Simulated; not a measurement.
Point defect Zn vacancy (V_Zn) in spinel ZnGa2O4

Level of theory: PBE, PAW (plane waves to 420 eV). A 1×1×1 supercell of 56 sites was used; the energies come from a 2×2×2 Γ-centred sampling of its zone. Site at the start: the Zn site. Finite-size correction: monopole term and site-potential alignment. Dielectric constants: PBE linear response of the host. These values are not converged in cell size to better than tenths of an eV.  PBE tends to spread holes in oxides over many atoms, so for charges +1, 0 and −1 it can miss states with holes localised on single oxygens beside the vacancy, and their larger distortions. Spin–orbit coupling is left out. Each state is the lowest found from its start.

```
charge         moment (μB)  point group  largest move off a lattice site (Å)  image correction with alignment (eV)  above the lowest spin state (eV)
------  ------------------  -----------  -----------------------------------  ------------------------------------  --------------------------------
+1†                    3.0            –                                 0.12                                 -0.47                              0.00
+1†                    3.0            –                                 0.12                                 -0.47                              0.00
0†                     2.0            –                                 0.12                                  0.00                              0.00
0†      not spin-polarised            –                                 0.11                                  0.00                              0.19
−1†                    1.0            –                                 0.11                                  0.59                              0.00
−1†                    1.0            –                                 0.11                                  0.59                              0.00
−2      not spin-polarised           Td                                 0.10                                  1.35                              0.00
```

† Not settled in this cell, so no level is given: charge +1: a large or scattered potential alignment, level within 0.1 eV of a band edge or past it; charge 0: a level filled in part; charge −1: a level filled in part.

Point groups are those of the whole cell at tolerances of 0.03 and 0.1 Å ("near" where only the looser one holds); none is given for unsettled states.

Starting moments that weren't kept: charge +1 began with 1 μB and ended with 3.0; charge −1 began with 3 μB and ended with 1.0.

Flagged in the runs: a doubtful potential alignment, a host whose relaxation on this sampling wasn't shown to rest.

All states together cost roughly 120 core-minutes.
